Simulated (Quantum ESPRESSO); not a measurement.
Worked example: self-consistent single point of Na3Al2P2O8F3 (Cmc2_1, 36 atoms in the cell) in Quantum ESPRESSO

Computed with PBEsol, GBRV 1.5 ultrasoft (PBESOL) pseudopotentials (plane waves; Quantum ESPRESSO).

Input:

```fortran
&CONTROL
 calculation = 'scf'
 prefix = 'pwscf'
 outdir = './tmp'
 pseudo_dir = './'
 tprnfor = .true.
 tstress = .true.
/
&SYSTEM
 ibrav = 0
 celldm(1) = 13.01081333
 nat = 36
 ntyp = 5
 ecutwfc = 40
 ecutrho = 200
 occupations = 'smearing'
 smearing = 'gauss'
 degauss = 0.000734986
/
&ELECTRONS
 conv_thr = 1.0d-10
/
ATOMIC_SPECIES
Na    22.9898  na_pbesol_v1.5.uspp.F.UPF
Al    26.9815  al_pbesol_v1.uspp.F.UPF
P     30.9738  p_pbesol_v1.5.uspp.F.UPF
O     15.9990  o_pbesol_v1.2.uspp.F.UPF
F     18.9984  f_pbesol_v1.4.uspp.F.UPF
ATOMIC_POSITIONS {crystal}
Na    0.47463000    0.52537000    0.98915000
Na    0.52537000    0.47463000    0.48915000
Na    0.23880000    0.76120000    0.22189000
Na    0.76120000    0.23880000    0.72189000
Na    0.88866000    0.11134000    0.35563000
Na    0.11134000    0.88866000    0.85563000
Al    0.93390000    0.42612000    0.00445000
Al    0.06610000    0.57388000    0.50445000
Al    0.57388000    0.06610000    0.00445000
Al    0.42612000    0.93390000    0.50445000
P     0.74889000    0.74761000    0.24840000
P     0.25111000    0.25239000    0.74840000
P     0.25239000    0.25111000    0.24840000
P     0.74761000    0.74889000    0.74840000
O     0.75791000    0.56471000    0.14774000
O     0.24209000    0.43529000    0.64774000
O     0.43529000    0.24209000    0.14774000
O     0.56471000    0.75791000    0.64774000
O     0.93645000    0.73663000    0.34847000
O     0.06355000    0.26337000    0.84847000
O     0.26337000    0.06355000    0.34847000
O     0.73663000    0.93645000    0.84847000
O     0.74184000    0.93686000    0.15410000
O     0.25816000    0.06314000    0.65410000
O     0.06314000    0.25816000    0.15410000
O     0.93686000    0.74184000    0.65410000
O     0.56083000    0.76181000    0.34812000
O     0.43917000    0.23819000    0.84812000
O     0.23819000    0.43917000    0.34812000
O     0.76181000    0.56083000    0.84812000
F     0.75021000    0.24979000    0.99609000
F     0.24979000    0.75021000    0.49609000
F     0.11205000    0.59879000    0.00446000
F     0.88795000    0.40121000    0.50446000
F     0.40121000    0.88795000    0.00446000
F     0.59879000    0.11205000    0.50446000
K_POINTS {automatic}
2 2 2  0 0 0
CELL_PARAMETERS {alat}
   0.76444011    -0.64469474     0.00000000
   0.76444011     0.64469474     0.00000000
   0.00000000     0.00000000     1.28639748
```

Output, abridged:

```
     Message from routine setup:
     using ibrav=0 with symmetry is DISCOURAGED, use correct ibrav instead
     G-vector sticks info
     --------------------
     sticks:   dense  smooth     PW     G-vecs:    dense   smooth      PW
     Sum        2653    2125    585               133459    95475   14123

     bravais-lattice index     =            0
     lattice parameter (alat)  =      13.0108  a.u.
     unit-cell volume          =    2792.6474 (a.u.)^3
     number of atoms/cell      =           36
     number of atomic types    =            5
     number of electrons       =       224.00
     number of Kohn-Sham states=          134
     kinetic-energy cutoff     =      40.0000  Ry
     charge density cutoff     =     200.0000  Ry
     scf convergence threshold =      1.0E-10
     mixing beta               =       0.7000
     number of iterations used =            8  plain     mixing
     Exchange-correlation= SLA  PW   PSX  PSC
                           (   1   4  10   8   0   0   0)

     crystal axes: (cart. coord. in units of alat)
               a(1) = (   0.764440  -0.644695   0.000000 )
               a(2) = (   0.764440   0.644695   0.000000 )
               a(3) = (   0.000000   0.000000   1.286397 )

     reciprocal axes: (cart. coord. in units 2 pi/alat)
               b(1) = (  0.654073 -0.775561  0.000000 )
               b(2) = (  0.654073  0.775561 -0.000000 )
               b(3) = ( -0.000000  0.000000  0.777365 )

     ./na_pbesol_v1.5.uspp.F.UPF
     Pseudo is Ultrasoft, Zval =  9.0
     Using radial grid of  819 points,  5 beta functions with:
     Q(r) pseudized with  8 coefficients,  rinner =    1.250   1.250   1.250
                                                       1.250   1.250

     ./al_pbesol_v1.uspp.F.UPF
     Pseudo is Ultrasoft + core correction, Zval =  3.0
     Using radial grid of  893 points,  3 beta functions with:
   [... lines left out ...]
   [... 25 lines left out ...]
        32        F      tau(  32) = (   0.7644401   0.3226181   0.6381689  )
        33        F      tau(  33) = (   0.5433946   0.3137987   0.0057373  )
        34        F      tau(  34) = (   0.9854856  -0.3137987   0.6489361  )
        35        F      tau(  35) = (   0.9854856   0.3137987   0.0057373  )
        36        F      tau(  36) = (   0.5433946  -0.3137987   0.6489361  )

     number of k points=     6  Gaussian smearing, width (Ry)=  0.0007
                       cart. coord. in units 2pi/alat
        k(    1) = (   0.0000000   0.0000000   0.0000000), wk =   0.2500000
        k(    2) = (   0.0000000   0.0000000  -0.3886824), wk =   0.2500000
        k(    3) = (  -0.3270367  -0.3877804   0.0000000), wk =   0.5000000
        k(    4) = (  -0.3270367  -0.3877804  -0.3886824), wk =   0.5000000
        k(    5) = (  -0.6540735   0.0000000   0.0000000), wk =   0.2500000
        k(    6) = (  -0.6540735   0.0000000  -0.3886824), wk =   0.2500000

     Dense  grid:   133459 G-vectors     FFT dimensions: (  60,  60,  80)

     Smooth grid:    95475 G-vectors     FFT dimensions: (  54,  54,  72)

     Initial potential from superposition of free atoms

     starting charge     223.9514, renormalised to     224.0000
     Self-consistent Calculation

     iteration #  1     ecut=    40.00 Ry     beta= 0.70
     Davidson diagonalization with overlap
     ethr =  1.00E-02,  avg # of iterations =  4.3

     total energy              =   -1467.45770119 Ry
     estimated scf accuracy    <       6.35032440 Ry

     iteration #  2     ecut=    40.00 Ry     beta= 0.70
     Davidson diagonalization with overlap
     ethr =  2.83E-03,  avg # of iterations =  3.0

     total energy              =   -1469.35528851 Ry
     estimated scf accuracy    <       4.95897115 Ry

     iteration #  3     ecut=    40.00 Ry     beta= 0.70
     Davidson diagonalization with overlap
     ethr =  2.21E-03,  avg # of iterations =  2.0

     total energy              =   -1470.21085686 Ry
     estimated scf accuracy    <       0.03738211 Ry

   [... 8 blocks of this kind left out ...]

     iteration # 12     ecut=    40.00 Ry     beta= 0.70
     Davidson diagonalization with overlap
     ethr =  1.10E-12,  avg # of iterations =  4.0

     total energy              =   -1470.22872758 Ry
     estimated scf accuracy    <          1.8E-10 Ry

     iteration # 13     ecut=    40.00 Ry     beta= 0.70
     Davidson diagonalization with overlap
     ethr =  1.00E-13,  avg # of iterations =  3.7
     End of self-consistent calculation

          k = 0.0000 0.0000 0.0000 ( 11925 PWs)   bands (ev):

   -45.1807 -45.1806 -45.1410 -45.1410 -45.0647 -45.0647 -18.5386 -18.5258
   -17.9725 -17.9590 -17.8734 -17.8621 -17.3424 -17.3234 -17.2675 -17.2625
   -17.2549 -17.2538 -17.2367 -17.2365 -17.2261 -17.2156 -17.1976 -17.1975
   -17.1846 -17.1694 -17.1200 -17.1189 -17.1087 -17.1015 -16.3205 -16.2356
   -16.1976 -16.0741 -14.0840 -14.0309 -14.0018 -13.8745 -13.8386 -13.7538
   -13.7245 -13.7055 -13.6832 -13.6233 -13.4669 -13.4508  -4.9972  -4.2727
    -4.0487  -3.9653  -3.4108  -3.1874  -2.4186  -2.3019  -2.1733  -2.0797
    -2.0737  -1.2121  -1.1273  -1.1197  -1.0021  -0.9691  -0.9543  -0.7017
    -0.6379  -0.5707  -0.4065  -0.1671  -0.0633  -0.0615   0.0493   0.1065
     0.2920   0.3227   0.3406   0.3999   0.4771   0.6613   0.6956   0.7464
     0.9059   0.9194   0.9230   1.0481   1.2031   1.4270   1.4380   1.5463
     1.5522   1.6374   1.7782   1.8151   1.9776   2.0406   2.0989   2.1410
     2.1652   2.1747   2.2485   2.3496   2.3886   2.4648   2.6591   2.8125
     2.8206   3.2492   3.2593   3.2874   3.3755   3.3993   3.5603   4.0540
     8.7267  10.8125  11.2262  11.7036  11.9059  12.1440  12.3018  12.6293
    12.6435  12.9403  13.0486  13.1725  13.2059  13.3276  13.5233  13.6238
    13.7544  13.8960  13.9713  13.9743  13.9966  14.0219

          k = 0.0000 0.0000-0.3887 ( 11886 PWs)   bands (ev):

   -45.1807 -45.1807 -45.1410 -45.1410 -45.0647 -45.0647 -18.5323 -18.5323
   -17.9651 -17.9651 -17.8677 -17.8677 -17.3335 -17.3335 -17.2620 -17.2620
   -17.2567 -17.2567 -17.2341 -17.2341 -17.2110 -17.2110 -17.2092 -17.2092
   -17.1793 -17.1793 -17.1138 -17.1138 -17.1100 -17.1100 -16.2803 -16.2803
   -16.1395 -16.1395 -14.0615 -14.0615 -13.8764 -13.8764 -13.7854 -13.7854
   -13.7772 -13.7772 -13.5924 -13.5924 -13.5230 -13.5230  -4.6618  -4.6618
    -3.7574  -3.7574  -3.6464  -3.6464  -2.2550  -2.2550  -2.1433  -2.1433
    -1.7006  -1.7006  -1.1146  -1.1146  -1.0301  -1.0301  -0.7621  -0.7621
    -0.6006  -0.6006  -0.4398  -0.4398   0.0188   0.0188   0.1636   0.1636
   [... lines left out ...]
     the Fermi energy is     6.9326 ev
!    total energy              =   -1470.22872758 Ry
   [... lines left out ...]

     convergence has been achieved in  13 iterations

     Forces acting on atoms (cartesian axes, Ry/au):

     atom    1 type  1   force =     0.00000000   -0.00208467   -0.00409954
     atom    2 type  1   force =     0.00000000    0.00208467   -0.00409954
     atom    3 type  1   force =     0.00000000    0.00378624    0.00104600
     atom    4 type  1   force =     0.00000000   -0.00378624    0.00104600
     atom    5 type  1   force =     0.00000000    0.00149442   -0.00204920
     atom    6 type  1   force =     0.00000000   -0.00149442   -0.00204920
   [... 25 lines left out ...]
     atom   32 type  5   force =     0.00000000   -0.00173669    0.00006468
     atom   33 type  5   force =    -0.00635507    0.00051954    0.00250087
     atom   34 type  5   force =     0.00635507   -0.00051954    0.00250087
     atom   35 type  5   force =     0.00635507    0.00051954    0.00250087
     atom   36 type  5   force =    -0.00635507   -0.00051954    0.00250087

     Total force =     0.046110     Total SCF correction =     0.000007

          total   stress  (Ry/bohr**3)                   (kbar)     P=      -25.24
  -0.00018201  -0.00000000   0.00000000          -26.77       -0.00        0.00
  -0.00000000  -0.00016529   0.00000000           -0.00      -24.32        0.00
   0.00000000   0.00000000  -0.00016743            0.00        0.00      -24.63

   JOB DONE.
```

The run converged in 13 iterations.

The starting cell comes from a database of computed structures (which also holds hypothetical and non-ambient phases and stackings), without a prior relaxation at this level.

Cost on one core of a shared machine: roughly 7 min.
